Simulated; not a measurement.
A structure of (Si,Ge) alloy cell GeSi (diamond start) off equilibrium:

```yaml
crystal:
  lattice:
    - [-5.61511, 5.61416, 5.61349]
    - [5.61529, -5.61621, 5.61572]
    - [5.61476, 5.61586, -5.61554]
  atoms:
    - { symbol: Ge, position: [0.99961, 0.24462, 0.75050] }
    - { symbol: Si, position: [0.99178, 0.50123, 0.49328] }
    - { symbol: Ge, position: [0.99705, 0.74107, 0.24691] }
    - { symbol: Ge, position: [0.24539, 0.00047, 0.75361] }
    - { symbol: Si, position: [0.99967, 0.00719, 0.00038] }
    - { symbol: Ge, position: [0.25647, 0.25812, 0.49929] }
    - { symbol: Si, position: [0.25151, 0.49898, 0.25771] }
    - { symbol: Si, position: [0.50755, 0.75041, 0.74958] }
    - { symbol: Ge, position: [0.24833, 0.74849, 0.99802] }
    - { symbol: Ge, position: [0.50302, 0.99369, 0.50178] }
    - { symbol: Si, position: [0.50080, 0.26056, 0.25636] }
    - { symbol: Si, position: [0.74337, 0.50011, 0.74244] }
    - { symbol: Si, position: [0.50144, 0.49934, 0.99408] }
    - { symbol: Si, position: [0.74678, 0.74588, 0.50515] }
    - { symbol: Ge, position: [0.75016, 0.99858, 0.24235] }
    - { symbol: Si, position: [0.75603, 0.25005, 0.00702] }
    - { symbol: Ge, position: [0.25614, 0.49901, 0.00772] }
    - { symbol: Ge, position: [0.25078, 0.74351, 0.74213] }
    - { symbol: Ge, position: [0.24969, 0.00102, 0.50002] }
    - { symbol: Ge, position: [0.50646, 0.25530, 0.00606] }
    - { symbol: Si, position: [0.24948, 0.25136, 0.24337] }
    - { symbol: Si, position: [0.50706, 0.50841, 0.75473] }
    - { symbol: Si, position: [0.50044, 0.74096, 0.50141] }
    - { symbol: Si, position: [0.75101, 0.99992, 0.99140] }
    - { symbol: Ge, position: [0.50121, 0.00879, 0.25115] }
    - { symbol: Ge, position: [0.75040, 0.25720, 0.75736] }
    - { symbol: Si, position: [0.74854, 0.50140, 0.50010] }
    - { symbol: Ge, position: [0.99271, 0.75049, 0.99402] }
    - { symbol: Ge, position: [0.74428, 0.74467, 0.25210] }
    - { symbol: Si, position: [0.99031, 0.99087, 0.74934] }
    - { symbol: Ge, position: [0.00121, 0.25661, 0.50046] }
    - { symbol: Si, position: [0.00133, 0.49167, 0.25018] }
```

Computed with PBE (plane waves to 420 eV, PAW). Scalar-relativistic, without spin–orbit coupling. Its k-point mesh 3×3×3, Fermi–Dirac width 0.01 eV.

What forces act on the atoms (eV/Å, in the order given), and what is the pressure?


```csv
atom,Fx,Fy,Fz
Ge1,0.153,-0.020,-0.032
Si2,-0.095,0.322,-0.051
Ge3,0.083,0.022,-0.053
Ge4,-0.138,0.009,0.037
Si5,-0.188,0.151,-0.134
Ge6,0.017,-0.050,0.052
Si7,-0.126,-0.041,0.128
Si8,0.123,-0.121,-0.086
Ge9,0.002,-0.016,0.051
Ge10,0.143,-0.029,-0.034
Si11,-0.182,-0.068,0.021
Si12,0.104,0.248,0.067
Si13,0.196,0.210,-0.118
Si14,-0.105,-0.137,0.072
Ge15,0.098,-0.015,0.096
Si16,-0.052,-0.249,0.019
Ge17,-0.028,-0.096,-0.034
Ge18,0.120,-0.005,0.012
Ge19,-0.058,0.079,-0.082
Ge20,0.032,0.002,-0.034
Si21,0.165,0.182,-0.090
Si22,-0.219,-0.148,-0.076
Si23,0.074,-0.117,0.082
Si24,0.183,0.124,-0.160
Ge25,-0.134,0.011,-0.055
Ge26,-0.151,0.091,-0.033
Si27,0.022,-0.037,-0.057
Ge28,-0.042,-0.070,0.041
Ge29,-0.091,0.036,0.069
Si30,0.035,-0.010,0.269
Ge31,-0.107,-0.117,-0.016
Si32,0.167,-0.140,0.129
```

Pressure: -0.45 GPa.
